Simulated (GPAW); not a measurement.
**σxx against uniaxial strain in zinc-blende ZnS (space group 216): C11 (GPAW, LDA)**

```
CELL_PARAMETERS angstrom
      0.00000     2.64454     2.64454
      2.60487     0.00000     2.64454
      2.60487     2.64454     0.00000
ATOMIC_POSITIONS crystal
  Zn 0.00000 0.00000 0.00000
  S  0.75000 0.75000 0.75000
```

Method of the run: LDA (Perdew-Wang 92), GPAW PAW datasets LDA (gpaw-data 1.0.1) (plane waves; GPAW 25.7.0). Settings: mode = pw; ecut = 780 eV; xc = LDA; kpts = 12 12 12; mesh shift (steps) = 0 0 0; occupations.name = fermi-dirac; occupations.width = 0.01 eV; nbands = -6; convergence.density = 1e-06 e/electron; convergence.energy = 1e-06 eV/electron; convergence.bands = -4; symmetry.symmorphic = false; symmetry.tolerance = 0.0005; maxiter = 120. The cell above is the first row's. The rows stretch one cube axis (x) by the strain ε and hold the other two. Stress is positive in tension. In all rows fractional positions and the k mesh are held.

| ε (%) | σxx (GPa) |
|---|---|
| -1.5 | ? |
| -1.0 | -1.15 |
| -0.5 | -0.56 |
| 0.0 | 0.03 |
| 0.5 | 0.62 |
| 1.0 | 1.20 |
| 1.5 | 1.77 |
| 2.0 | 2.33 |

Task: Using a parabola, estimate the missing σxx at ε = -1.5 from the other rows, showing the fit.

Result: Least squares gives σxx = 0.034 + 1.1750·ε - 0.0129·ε². Residuals (row less fit): 0.004, -0.003, -0.004, 0.002, 0.004, 0.003, -0.002; standard error 0.004 (degrees of freedom: 4). The slope at ε = 0, 1.1750 GPa per cent, gives C11 ≈ 100 × 1.1750 = 118 GPa, for the static lattice. At the withheld row, σxx = 0.034 + 1.1750 × (-1.5) - 0.0129 × (-1.5)² = -1.758 GPa. The calculation gives -1.76 GPa, which the fit meets to the printed digits. The row lies outside the fitted rows, so this is an extrapolation. From the scatter of the fitted rows alone, a prediction at this place has a standard error of 0.008 GPa, so the miss is 0.3 times that.

Carrying the step between the two nearest rows on in a straight line would have given -1.74, off by 0.02; series whose last step already gives the withheld value aren't shown. The reference cell has the volume at which an earlier scan in this program and functional put its minimum by a fit. The runs keep the symmetry of the cell, so they don't test it for distortions. The unstrained cell stands at a pressure of -0.03 GPa, and the constants belong to that pressure. By symmetry this strain leaves no force on the atoms; the largest in the rows is 0.000 eV/Å. Cutoffs and mesh are single choices, not tested for convergence of this quantity. Series with a scatter that would blur these digits, or in which a gap closes, are not shown. Strain series were run only where this level's volume lies within 10 % of a first guess from the measured size.
